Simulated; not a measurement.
Starting geometry of a relaxation of a model of amorphous Ti$_{16}$Si$_{32}$, as a machine-learned potential (CHGNet) left it. It is a model cell: composition and starting density were chosen by hand, and all elements were melted together.

```
TiSi2
1.0
    8.95311     0.00000     0.00000
    0.00000     8.95311     0.00000
    0.00000     0.00000     8.95311
Ti Si
16 32
Direct
  0.21195   0.07529   0.34566
  0.65094   0.44721   0.68080
  0.77036   0.79070   0.29784
  0.63138   0.76921   0.78291
  0.52421   0.97132   0.50428
  0.70699   0.08838   0.80550
  0.12540   0.56235   0.93611
  0.34356   0.70959   0.66340
  0.46883   0.32341   0.43375
  0.21563   0.24312   0.84064
  0.46935   0.50831   0.95010
  0.99885   0.11201   0.62282
  0.83097   0.48069   0.15227
  0.29492   0.34934   0.16881
  0.05838   0.81115   0.48048
  0.79872   0.12307   0.12687
  0.35854   0.79353   0.93236
  0.32534   0.80618   0.37456
  0.03647   0.65805   0.22301
  0.46253   0.17837   0.68570
  0.53254   0.55971   0.26290
  0.83365   0.87597   0.97887
  0.56289   0.95868   0.01658
  0.57212   0.68897   0.49957
  0.47096   0.21636   0.95363
  0.22827   0.54125   0.41992
  0.98615   0.08735   0.90369
  0.83434   0.64611   0.57228
  0.64981   0.69475   0.06206
  0.71533   0.19164   0.54343
  0.03757   0.92058   0.16701
  0.83487   0.58956   0.87542
  0.99635   0.29212   0.32736
  0.36037   0.43507   0.69155
  0.79573   0.91311   0.59045
  0.29984   0.64739   0.15103
  0.73166   0.33856   0.92781
  0.10778   0.83895   0.79664
  0.26533   0.04923   0.05928
  0.25861   0.99350   0.62831
  0.48261   0.08640   0.24875
  0.59628   0.31860   0.17321
  0.96149   0.36887   0.74348
  0.90451   0.04123   0.37079
  0.19269   0.29156   0.53317
  0.03409   0.30759   0.05568
  0.76547   0.42791   0.41997
  0.08534   0.58998   0.65400
```

Method: PBE, scalar-relativistic without spin-orbit coupling (plane waves to 420 eV, PAW). Sampling: one k-point at (1/4, 1/4, 1/4); Fermi-Dirac width 0.1 eV; no spin polarisation. One k-point is coarse where levels lie close to the Fermi energy, as here: forces can move by some tenths of an eV/Å on a denser mesh. The cell may change its volume and shape.

Bonds are counted up to Ti-Ti 3.94 Å, Ti-Si 3.36 Å, Si-Si 2.74 Å.

Task: What does the relaxation do?

Result: The energy falls by 66 meV/atom in 30 steps, and the largest force component goes from 1.11 to 0.017 eV/Å. Self-consistency was reached. The volume changes by +1.6 %, to 728.9 Å³ (the energy change holds a step of up to some meV/atom where a fresh plane-wave basis is taken at the new cell). Stress components of up to 0.0 GPa stay. Mean coordination at one set of cut-offs (metal atoms count anions alone where O, N, F or Cl are present): Ti 13.44 to 13.88, Si 8.03 to 8.12.

Task: How do the atoms move (Å, apart from the cell's own change and a common shift)?

Result: 
```tsv
atom	dx	dy	dz
Si47	0.60	1.23	0.06
Si28	0.37	0.07	0.93
Si42	0.38	-0.47	0.70
Si23	0.62	0.23	0.19
Si48	0.50	-0.30	0.36
Si33	-0.53	0.04	0.39
Ti7	-0.52	0.19	0.33
Si22	0.46	-0.18	-0.38
Ti16	0.57	0.02	-0.13
Si32	-0.44	-0.09	0.35
Si19	-0.27	-0.41	0.27
Ti3	-0.46	0.31	-0.01
Ti1	-0.26	0.20	-0.34
Si31	0.08	-0.44	0.14
Si20	-0.20	-0.37	0.05
Si40	-0.14	0.04	-0.39
Ti15	-0.21	-0.34	0.11
Ti14	0.27	-0.03	-0.29
Si24	-0.06	-0.26	-0.28
Si43	-0.18	0.09	0.32
Si34	0.37	-0.08	0.02
Si21	-0.02	-0.30	-0.20
Ti10	-0.02	0.31	-0.15
Si46	0.18	0.02	0.27
Ti13	-0.29	-0.10	0.09
Si27	0.27	0.09	-0.12
Si29	-0.26	0.16	0.03
Ti2	0.28	0.04	-0.09
Si39	0.06	0.08	-0.27
Si38	0.01	0.02	-0.27
Si18	-0.22	0.05	-0.15
Si17	0.04	0.19	-0.19
Ti5	-0.18	-0.15	-0.09
Si30	-0.13	-0.01	-0.21
Si41	-0.16	-0.17	-0.03
Ti8	0.07	0.01	-0.22
Ti12	-0.18	0.14	-0.06
Si25	0.12	0.03	-0.19
Ti4	-0.04	0.21	-0.09
Ti9	-0.21	0.00	0.04
Si36	-0.05	0.10	-0.16
Si37	-0.13	-0.10	0.08
Si35	-0.09	-0.03	-0.13
Si44	-0.07	-0.14	-0.01
Si26	0.03	-0.02	-0.15
Ti6	0.13	-0.06	-0.05
Si45	-0.13	0.06	-0.03
Ti11	0.05	0.13	-0.05
```
